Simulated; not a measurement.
## TiO2: response to strain

Take TiO$_{2}$ in the rutile structure (space group P4_2/mnm, No. 136) as the base.

```xyz
6
Lattice="4.6434 0.0000 0.0000 0.0000 4.6434 0.0000 0.0000 0.0000 2.9638" Properties=species:S:1:pos:R:3 pbc="T T T"
Ti     0.0000     0.0000     0.0000
Ti     2.3217     2.3217     1.4819
O      1.4168     1.4168     0.0000
O      3.7386     0.9049     1.4819
O      0.9049     3.7386     1.4819
O      3.2266     3.2266     0.0000
```

Cartesian axes are those of the cell as printed.

Strains are applied to the cell and any free atomic positions relax.

Level of theory: PBE, PAW, cutoff 420 eV, no spin-orbit coupling.

Notes on the quantities. energy relative to the base: free energy F; pressure: mean of the normal stresses, compression positive.

```csv
variant,electron mass,shortest interatomic distance,energy relative to the base,pressure
base,"0.58 mₑ along c, 1.2 mₑ across (at Γ)",195.8 pm,0 meV/atom,0.00 GPa
tensor shear ε_xz = +1.67 %,"0.57 mₑ along z, 1.1 mₑ across (at Γ)",194.6 pm,+4.3 meV/atom,0.09 GPa
tensor shear ε_xz = +1.00 %,"0.57 mₑ along z, 1.2 mₑ across (at Γ)",195.1 pm,+1.5 meV/atom,0.03 GPa
tensor shear ε_xz = +2.00 %,"0.57 mₑ along z, 1.1 mₑ across (at Γ)",194.4 pm,+6.1 meV/atom,0.12 GPa
tensor shear ε_xz = +0.33 %,"0.58 mₑ along z, 1.2 mₑ across (at Γ)",195.6 pm,+0.2 meV/atom,0.01 GPa
tensor shear ε_xz = +0.67 %,"0.58 mₑ along z, 1.2 mₑ across (at Γ)",195.3 pm,+0.7 meV/atom,0.02 GPa
tensor shear ε_xz = +1.33 %,"0.57 mₑ along z, 1.2 mₑ across (at Γ)",194.8 pm,+2.7 meV/atom,0.06 GPa
```

The levels and masses belong to the bands next to the band gap. Masses are band curvatures over ±0.01 Å⁻¹ around the edge. Whether these cells are dynamically stable was not tested. The final runs are not spin-polarised.
